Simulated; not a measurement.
This concerns the formation energy of RbZnH3 (P4/mbm) from the elements. Reaction: Zn (hcp) + Rb (bcc) + 3/2 H2 (gas) → RbZnH3 (P4/mbm). A negative value means that the right-hand side lies lower. The value is per atom of the solid.

RbZnH3 (P4/mbm), 20 atoms in the cell; this is a structure built by hand that this text hasn't matched to a measured one, k-point mesh 6×6×5 on the run's own vectors.
```
CELL_PARAMETERS angstrom
      0.00000     0.00000     5.83537
      5.83476     0.00000     0.00000
      0.00000     8.11056     0.00000
ATOMIC_POSITIONS crystal
  Rb 0.00011 0.00002 0.25000
  Rb 0.99989 0.99998 0.75000
  Rb 0.50011 0.49998 0.75000
  Rb 0.49989 0.50002 0.25000
  Zn 0.00000 0.50000 0.50000
  Zn 0.50000 0.00000 0.50000
  Zn 0.50000 0.00000 0.00000
  Zn 0.00000 0.50000 0.00000
  H  0.29721 0.79731 0.99997
  H  0.70279 0.20269 0.00003
  H  0.79721 0.70269 0.00003
  H  0.20279 0.29731 0.99997
  H  0.20279 0.29731 0.50003
  H  0.79721 0.70269 0.49997
  H  0.70279 0.20269 0.49997
  H  0.29721 0.79731 0.50003
  H  0.50006 0.00001 0.25000
  H  0.49994 0.99999 0.75000
  H  0.00006 0.49999 0.75000
  H  0.99994 0.50001 0.25000
```

Zn (hcp, P6₃/mmc), 2 atoms in the cell, k-point mesh 30×30×12 on the run's own vectors. Conventional cell: a = 2.6474 Å, b = 2.6474 Å, c = 5.0189 Å, α = 90.00°, β = 90.00°, γ = 120.00°.

Rb (bcc, Im-3m), 1 atom in the cell, k-point mesh 16×16×16 on the run's own vectors. Conventional cell: a = 5.668 Å, b = 5.668 Å, c = 5.668 Å, α = 90.00°, β = 90.00°, γ = 90.00°.

An isolated H2 molecule (singlet) in a box of 11 × 11 × 13 Å.

Computed with an electronic-structure code (plane waves, PAW), the program's default PAW set, cutoff 420 eV, 500 eV for r2SCAN. The structures are at rest with PBE; other levels are single points on them, but for the rows marked own geometry. HSE06 runs on coarser k-point meshes, mended by the PBE difference between the two meshes. Some cells are metallic or hold partly filled levels, where a hybrid on a coarse mesh is less sure. Neutral cells; Fermi-Dirac smearing of at most 0.10 eV in the solids, energies taken to zero width. The lattices are those relaxed with PBE, so at other levels the solids can be strained, which adds to the spread. Larger cells are relaxed on a coarser mesh till forces fall under 0.03 eV/Å, which some starts already meet. A dispersion term (D3(BJ), or D4 for r2SCAN) was computed beside these levels and is taken off wherever the name lacks it. No zero-point or thermal terms. No structure search was made; lower ones may exist.

Levels: PBE, r2SCAN, r2SCAN+D4, HSE06, HSE06+D3(BJ), r2SCAN (own geometry).

Q: Is the change downhill or uphill at each level?

A: too close to call: PBE (-0.02); downhill: r2SCAN (-0.10), r2SCAN+D4 (-0.13), HSE06 (-0.05), HSE06+D3(BJ) (-0.10), r2SCAN (own geometry) (-0.10) (values in eV/atom; within 0.02 eV/atom of zero counts as too close to call). The levels shown span 0.11 eV/atom, from r2SCAN+D4 (-0.13) to PBE (-0.02).

The program is a quantum-chemistry and plane-wave code.
